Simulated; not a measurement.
Start of a relaxation of (CdSe)7/(CuI)7 zinc blende (110) superlattice on CdSe (CdSe held in this type, which need not be the stable form):

```yaml
crystal:
  lattice:
    - [4.38166, 0.00000, 0.00000]
    - [0.00000, 6.19481, 0.00000]
    - [0.00000, 0.00000, 30.12586]
  atoms:
    - { symbol: Cd, position: [0.00000, 0.00000, 0.00000] }
    - { symbol: Se, position: [0.50000, 0.25000, 0.00000] }
    - { symbol: Cd, position: [0.50000, 0.50000, 0.07272] }
    - { symbol: Se, position: [0.00000, 0.75000, 0.07272] }
    - { symbol: Cd, position: [0.00000, 0.00000, 0.14545] }
    - { symbol: Se, position: [0.50000, 0.25000, 0.14545] }
    - { symbol: Cd, position: [0.50000, 0.50000, 0.21817] }
    - { symbol: Se, position: [0.00000, 0.75000, 0.21817] }
    - { symbol: Cd, position: [0.00000, 0.00000, 0.29089] }
    - { symbol: Se, position: [0.50000, 0.25000, 0.29089] }
    - { symbol: Cd, position: [0.50000, 0.50000, 0.36361] }
    - { symbol: Se, position: [0.00000, 0.75000, 0.36361] }
    - { symbol: Cd, position: [0.00000, 0.00000, 0.43634] }
    - { symbol: Se, position: [0.50000, 0.25000, 0.43634] }
    - { symbol: Cu, position: [0.50000, 0.50000, 0.50776] }
    - { symbol: I, position: [0.00000, 0.75000, 0.50776] }
    - { symbol: Cu, position: [0.00000, 0.00000, 0.57790] }
    - { symbol: I, position: [0.50000, 0.25000, 0.57790] }
    - { symbol: Cu, position: [0.50000, 0.50000, 0.64803] }
    - { symbol: I, position: [0.00000, 0.75000, 0.64803] }
    - { symbol: Cu, position: [0.00000, 0.00000, 0.71817] }
    - { symbol: I, position: [0.50000, 0.25000, 0.71817] }
    - { symbol: Cu, position: [0.50000, 0.50000, 0.78830] }
    - { symbol: I, position: [0.00000, 0.75000, 0.78830] }
    - { symbol: Cu, position: [0.00000, 0.00000, 0.85844] }
    - { symbol: I, position: [0.50000, 0.25000, 0.85844] }
    - { symbol: Cu, position: [0.50000, 0.50000, 0.92857] }
    - { symbol: I, position: [0.00000, 0.75000, 0.92857] }
```

These are PBE (plane waves to 420 eV, PAW) values and carry that method's errors. Scalar-relativistic, without spin–orbit coupling. Its k-point mesh 6×4×1, Fermi–Dirac width 0.01 eV.

Held fixed: cell quantities a, b, angles; free forces relaxed under 0.02 eV/Å.

Question: What does it relax into, and how much energy is released?

Answer: The energy falls by 0.698 eV, and the end has space group Pmm2, which the start had and the run cannot lower.

```yaml
crystal:
  lattice:
    - [4.38166, 0.00000, 0.00000]
    - [0.00000, 6.19481, 0.00000]
    - [0.00000, 0.00000, 30.19846]
  atoms:
    - { symbol: Cd, position: [0.00000, 0.02840, 0.00563] }
    - { symbol: Se, position: [0.50000, 0.26745, 0.99766] }
    - { symbol: Cd, position: [0.50000, 0.50547, 0.07169] }
    - { symbol: Se, position: [0.00000, 0.75641, 0.07367] }
    - { symbol: Cd, position: [0.00000, 0.00832, 0.14613] }
    - { symbol: Se, position: [0.50000, 0.25853, 0.14517] }
    - { symbol: Cd, position: [0.50000, 0.50625, 0.21817] }
    - { symbol: Se, position: [0.00000, 0.75652, 0.21817] }
    - { symbol: Cd, position: [0.00000, 0.00832, 0.29021] }
    - { symbol: Se, position: [0.50000, 0.25853, 0.29116] }
    - { symbol: Cd, position: [0.50000, 0.50547, 0.36464] }
    - { symbol: Se, position: [0.00000, 0.75641, 0.36267] }
    - { symbol: Cd, position: [0.00000, 0.02840, 0.43071] }
    - { symbol: Se, position: [0.50000, 0.26745, 0.43867] }
    - { symbol: Cu, position: [0.50000, 0.48118, 0.50437] }
    - { symbol: I, position: [0.00000, 0.73162, 0.50955] }
    - { symbol: Cu, position: [0.00000, 0.99584, 0.57855] }
    - { symbol: I, position: [0.50000, 0.23821, 0.57752] }
    - { symbol: Cu, position: [0.50000, 0.49356, 0.64780] }
    - { symbol: I, position: [0.00000, 0.73726, 0.64825] }
    - { symbol: Cu, position: [0.00000, 0.99493, 0.71817] }
    - { symbol: I, position: [0.50000, 0.23780, 0.71817] }
    - { symbol: Cu, position: [0.50000, 0.49356, 0.78854] }
    - { symbol: I, position: [0.00000, 0.73726, 0.78809] }
    - { symbol: Cu, position: [0.00000, 0.99584, 0.85779] }
    - { symbol: I, position: [0.50000, 0.23821, 0.85881] }
    - { symbol: Cu, position: [0.50000, 0.48118, 0.93197] }
    - { symbol: I, position: [0.00000, 0.73162, 0.92679] }
```
